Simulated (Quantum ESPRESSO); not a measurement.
## One base run on Ag₃O₄ (P2_1/c, 14 atoms in the cell) and variants with one to three settings moved

Space group P2₁/c (No. 14); a = 3.6010 Å, b = 9.2317 Å, c = 5.6763 Å, α = γ = 90.00°, β = 104.60°

```json
[
 {"atom": "Ag", "site": "4e", "symmetry": "1", "x": "0.7868", "y": "0.1416", "z": "0.0492"},
 {"atom": "Ag", "site": "2d", "symmetry": "-1", "x": "0.5000", "y": "0.0000", "z": "0.5000"},
 {"atom": "O", "site": "4e", "symmetry": "1", "x": "0.5462", "y": "0.1910", "z": "0.3309"},
 {"atom": "O", "site": "4e", "symmetry": "1", "x": "0.0248", "y": "0.9553", "z": "0.2265"}
]
```

Base run A: PBEsol, GBRV 1.5 ultrasoft (PBESOL) pseudopotentials (Quantum ESPRESSO), self-consistent single point without spin polarisation. Ag₃O₄ has an odd number of electrons per formula unit, so a magnetic state may lie lower; none was tried.

Its settings: ecutwfc = 40 Ry; ecutrho = 320 Ry; occupations = smearing; smearing = cold; degauss = 0.019992 Ry; potentials = {Ag: ag_pbesol_v1.4.uspp.F.UPF, O: o_pbesol_v1.2.uspp.F.UPF}; K_POINTS = automatic 7 2 4 0 0 0; conv_thr = 1e-09 Ry; mixing_beta = 0.7.

The starting cell comes from a database of computed structures (which also holds hypothetical and non-ambient phases and stackings), without a prior relaxation at this level. The run gives no clean gap (levels at the Fermi energy touch, overlap or are partly filled at this smearing), which alone does not show that the compound is a metal. Without a gap this mesh is coarse (it stands for a supercell whose shortest vector is 18 Å).

ΔF is the free energy per atom less that of run A. A dash stands where there is no value to compare (another energy zero or no entropy term, no result, no spin, no clean gap, or a mesh too coarse for one). Absolute energies have different zeros for different potentials, functionals, Hubbard and dispersion terms and are not compared across them.

Run A gave: pressure (GPa) -1.55; largest force (eV/Å) 0.039.

Runs:
- B: pseudopotentials: {Ag: ag_pbesol_v1.4.uspp.F.UPF, O: o_pbesol_v1.2.uspp.F.UPF} → {Ag: ag_pbe_v1.4.uspp.F.UPF, O: o_pbe_v1.2.uspp.F.UPF}; input_dft: default → vdw-df-cx [vdW-DF-cx]
- C: nbnd: default → 81 (just enough bands for the valence electrons, with no empty ones for the smearing to fill)
- D: ecutrho: 320 Ry → 400 Ry
- E: lattice scaled by 1.015; ecutwfc: 40 Ry → 24 Ry; ecutrho: 320 Ry → 192 Ry (a cutoff far too low for these potentials: the large changes in energy and pressure are mostly basis-set error, not the effect of the stretched lattice)
- F: nosym: default → true
- G: degauss: 0.019992 Ry → 0.0073499 Ry
- H: mixing_ndim: default → 6
- I: diagonalization: default → rmm-paro
- J: mixing_beta: 0.7 → 0.2; mixing_mode: default → TF
- K: mixing_beta: 0.7 → 0.05

Question: What does run G change against A?

Answer: The free energy goes up by 2.9 meV/atom, the pressure hardly changes (-1.55 to -1.61 GPa) and the largest force goes from 0.039 to 0.047 eV/Å.

| run | ΔF (meV/atom) | pressure (GPa) | largest force (eV/Å) |
|---|---|---|---|
| A | 0.00 | -1.55 | 0.039 |
| B | – | 0.08 | 0.202 |
| C | 14.3 | -1.47 | 0.105 |
| D | 0.01 | -1.55 | 0.039 |
| E | 1636.3 | -129.43 | 0.072 |
| F | 0.00 | -1.55 | 0.039 |
| G | 2.9 | -1.61 | 0.047 |
| H | 0.00 | -1.56 | 0.039 |
| I | 0.00 | -1.55 | 0.039 |
| J | 0.00 | -1.55 | 0.039 |
| K | 0.00 | -1.55 | 0.039 |
